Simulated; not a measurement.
Consider CdSe in the zinc blende structure (space group F-43m, No. 216; a = 6.196 Å). Axes: x, y, z lie along the cube axes.

All numbers come from PBE (PAW, spin-orbit coupling left out).

Strains are applied to the cell and any free atomic positions relax.

One change was made to it. Results:

The band gap shrinks by 0.046 eV to 0.45 eV; the valence-band top at Γ (three highest levels, from the VBM) goes from 0.00, 0.00, 0.00 eV to 0.00, 0.00, -0.05 eV; the energy grows by 1.2 meV/atom; the pressure (mean of the normal stresses, compression positive) shrinks by 0.65 GPa, from -0.01 GPa to -0.66 GPa.

Q: Which of these changes matches the shifts?
A. uniaxial strain ε_zz = +3.00 %
B. uniaxial strain ε_zz = −1.00 %
C. uniaxial strain ε_zz = +1.50 %

A: C, uniaxial strain ε_zz = +1.50 %. For comparison, the band gap in the other runs: uniaxial strain ε_zz = +3.00 % gives 0.40 eV; uniaxial strain ε_zz = −1.00 % gives 0.50 eV.

Whether these cells are dynamically stable was not tested.
